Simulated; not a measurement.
Consider a 16-atom cell of (Si,Ge,Sn) started in the diamond structure, site fractions Si 0.312, Ge 0.188, Sn 0.500, short-range order -0.01 among the nearest mixed sites (0 is random, a negative value favours unlike neighbours), space group P1 at the end. Its start:

```
CELL_PARAMETERS angstrom
     -0.33063     5.21548     6.20659
      5.68593    -0.04646     5.93458
      6.41537     5.69725    -0.76290
ATOMIC_POSITIONS crystal
  Ge 0.01024 0.99741 0.97845
  Si 0.98626 0.99849 0.53069
  Si 0.02112 0.47482 0.03660
  Si 0.99317 0.47055 0.53772
  Sn 0.48063 0.12965 0.88500
  Ge 0.45791 0.97674 0.56313
  Sn 0.53358 0.46623 0.91817
  Sn 0.48455 0.57605 0.40543
  Sn 0.11553 0.08891 0.19296
  Si 0.10691 0.11159 0.66066
  Sn 0.13454 0.58856 0.20447
  Sn 0.10034 0.60603 0.69342
  Sn 0.64285 0.05075 0.21933
  Ge 0.63533 0.16396 0.54008
  Sn 0.64775 0.67651 0.04632
  Si 0.64929 0.62376 0.58756
```

The mixing enthalpy is taken against the end members in the diamond type, relaxed in the same cell and mesh.

Levels used, each named beside its values: PBE (plane waves to 420 eV, PAW); HSE06 (plane waves to 420 eV, PAW). Geometries and values that name no level are of the first. Spin–orbit coupling is left out. Its k-point mesh 4×4×4, Fermi–Dirac width 0.01 eV. HSE06 ran on meshes of its own (3×3×3); its edges and gaps are taken over the mesh and over extra points off it, mostly where PBE has its edges.

| end member | weight | volume per atom (Å³) | PBE gap (eV) |
|---|---|---|---|
| Si | 0.312 | 20.46 | 0.61 |
| Ge | 0.188 | 23.89 | 0.00 |
| Sn | 0.500 | 36.76 | 0.00 |

### Question
Predict the alloy's volume, bond lengths, mixing enthalpy and gap.

### Answer
- volume per atom = 28.77 Å³
- Si–Sn bonds (within 1.22 times the sum of covalent radii) = 2.637 Å on average, from 2.553 to 2.693 (10)
- Sn–Sn bonds (within 1.22 times the sum of covalent radii) = 2.790 Å on average, from 2.762 to 2.846 (8)
- Ge–Sn bonds (within 1.22 times the sum of covalent radii) = 2.673 Å on average, from 2.636 to 2.699 (6)
- Ge–Si bonds (within 1.22 times the sum of covalent radii) = 2.565 Å on average, from 2.490 to 2.693 (4)
- mixing enthalpy per site of the mixed sublattice = 147 meV
- departure of the mean lattice parameter from Vegard's line = +0.2 %
- PBE gap over the mesh and listed points off it = closed or nearly so
- HSE06 gap (3×3×3 mesh) = closed
